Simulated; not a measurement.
# BeO: pressure series

The parent structure is BeO in the wurtzite structure (space group P6_3mc, No. 186; a = 2.712 Å, c = 4.404 Å).

Cell and atoms are relaxed at each pressure.

Calculations: PBE (PAW, no spin-orbit coupling), earlier PAW set.

| P (GPa) | V (Å³/atom) |
|---|---|
| -2.00 | 7.080 |
| -1.00 | 7.045 |
| 0.29 | 7.002 |
| 0.69 | 6.989 |
| 1.50 | 6.962 |
| 3.00 | 6.914 |
| 5.00 | 6.853 |
| 7.50 | 6.779 |
| 10.00 | 6.709 |

Q: Fit a third-order Birch–Murnaghan equation of state.

A: Least squares on P(V) = (3B₀/2)[(V₀/V)^(7/3) − (V₀/V)^(5/3)]·[1 + (3/4)(B₀′ − 4)((V₀/V)^(2/3) − 1)] gives V₀ = 7.01 Å³/atom, B₀ = 209 GPa and B₀′ = 3.7.

Between the base and pressure 10 GPa the gap moves from 7.46 eV to 7.92 eV, a mean slope of 46 meV/GPa.

Load acts through the strain it causes; cell and atoms are relaxed under it. Whether these cells are dynamically stable was not tested. Competing high-pressure phases were not computed.
